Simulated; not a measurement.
Functionals compared on a constructed model of the (111) surface of fcc Cu, a pseudomorphic layer of V in the host's stacking (bottom of the slab: a bare face, its two planes held), in the program (plane waves, PAW). The structure was relaxed with PBE; the other rows are single points on it. Cutoff 420 eV.

Set-up: 7 atoms, 13.1 Å thick at the start with caps and adatoms (thin: gaps and levels are the slab's own); mesh 17x17x1; 0.1 eV smearing; dipole correction on; 2 atoms held, the rest relaxed; start symmetry kept, larger cells not searched; spin-polarised, no spin-orbit, no U. The starting moment vanished. In PBE it is, or lies within 0.01 eV a 1x1 cell of, the lowest of the 2 structures of its composition computed so far; subsurface sites and larger cells were not tried. These notes are the PBE run's.

| functional | work function of the top face (eV) | magnetic moment of the cell (μB) | rough cost of the single point |
|---|---|---|---|
| PBE | 5.38 | 0.00 | – |
| RPBE | ? | 0.00 | very roughly 2.2 core-minutes |

### Question
Fill in the missing entries.

### Answer

- RPBE, work function of the top face (eV): 5.25

The program is a first-principles code.
